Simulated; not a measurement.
Surface energy of the (110) surface of bcc Mo in its 1x1 cell, outermost plane spacing 2.24 Å in the ideal cut, worked from total energies, which count from the potentials' own zero.

These are PBE (plane waves to 420 eV, PAW) values and carry that method's errors.

Slab: 3 atoms, 4.5 Å thick at the start (thin: gaps and levels are the slab's own); k 14x14x1, smearing 0.1 eV, dipole-corrected; all atoms relaxed; held to the start's symmetry, so lower structures may exist; no spin, no spin-orbit, no U.

```csv
quantity,value
"slab, Mo3",-14865.4897 eV
"bulk cell, Mo, on the slab's in-plane mesh",-4956.0166 eV
area of one face,7.065 Å²
```

What surface energy follows, as the mean over the slab's two faces?

the slab holds N = 3 bulk cells, so E(slab) − N·E(bulk) = 2.560 eV. Divided by 2A = 14.13 Å² this is 181.2 meV/Å², and with 1 eV/Å² = 16.02 J/m², γ = 2.90 J/m².
